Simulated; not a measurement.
Start from Ni₃N (space group P6_322, No. 182; a = 4.546 Å, c = 4.240 Å; non-magnetic; a cell from a computed database, its experimental status unchecked).

Method: plane-wave PAW DFT at the PBEsol level (unnamed code 420 eV), no SOC.

For the base:

- Volume per atom: 9.49 Å³
- c/a ratio: 0.933

One thing is altered: hydrostatic tension (pressure −1 GPa).

Q: How does this affect the volume per atom and c/a ratio?

A: The volume per atom goes up by 0.04 Å³, from 9.49 Å³ to 9.53 Å³; the c/a ratio stays 0.933.

Load acts through the strain it causes; cell and atoms are relaxed under it. No phonon test of stability was made. Starting moments died away, wholly or in part, for the base; another magnetic solution may exist. All final runs are without spin polarisation.
